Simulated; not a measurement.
YN (model structure, started from the HgO type, Fm-3m, No. 225, 6 atoms in the cell)

These are r²SCAN (plane waves, PAW) values and carry that method's errors.

Run with plane-wave cutoff 560 eV, 12×12×4 k mesh (along the axes of the cell as run), Fermi–Dirac smearing 0.01 eV, scalar-relativistic PAW data made under PBE.

Cell (relaxed at this level):

```cif
data_N4Y4
_chemical_formula_sum 'Y4 N4'
_space_group_name_H-M_alt 'Fm-3m'
_space_group_IT_number 225
_space_group_name_Hall '-F 4 2 3'
_cell_length_a 4.89556
_cell_length_b 4.89556
_cell_length_c 4.89556
_cell_angle_alpha 90.000
_cell_angle_beta 90.000
_cell_angle_gamma 90.000
loop_
_atom_site_label
_atom_site_type_symbol
_atom_site_symmetry_multiplicity
_atom_site_Wyckoff_symbol
_atom_site_fract_x
_atom_site_fract_y
_atom_site_fract_z
_atom_site_occupancy
Y1 Y 4 b 0.50000 0.50000 0.50000 1
N1 N 4 a 0.00000 0.00000 0.00000 1
```
(The calculation used a cell of 6 atoms; values per cell refer to that cell.)

For YN (model structure, started from the HgO type, Fm-3m, No. 225, 6 atoms in the cell), the band gap is 0.58 eV (on the SCF k mesh). The Γ–Γ gap is 3.55 eV. The bulk modulus B0 is 170 GPa.

Note: the bulk modulus is −V dP/dV from two relaxed cells at ±2 % in volume.

Spin–orbit coupling is not included.

The computed numbers hold no vibrational or temperature effects.

Cost on a shared machine: about 4 core-minutes (a rough figure).

A model structure was made by putting elements into a prototype or built by hand; here it ended with the formula and space group of a phase in our tables.
